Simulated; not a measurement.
For Te₂Au (calaverite, in its average C2/m structure, No. 12, without the real crystal's incommensurate modulation), PBE (plane waves, PAW) gives:

* **cohesive energy**: 2.70 eV/atom
* **formation enthalpy**: -0.071 eV/atom

Task: What does PBE0 (PAW) give for the same quantities?

Result: 
- cohesive energy: 2.42 eV/atom (shrinks by 0.28 eV/atom)
- formation enthalpy: -0.001 eV/atom (moves by +0.070 eV/atom)

Changes are worked out from the printed values.

Unless a cell is named, each level is at its own relaxed cell (PBE 26.74, PBE0 26.92 Å³/atom).

Levels without +SOC leave out spin–orbit coupling, which shifts energies and cells of such heavy elements.

The program's density-functional and Hartree–Fock values are scalar-relativistic unless marked +SOC, with PAW data made under PBE.
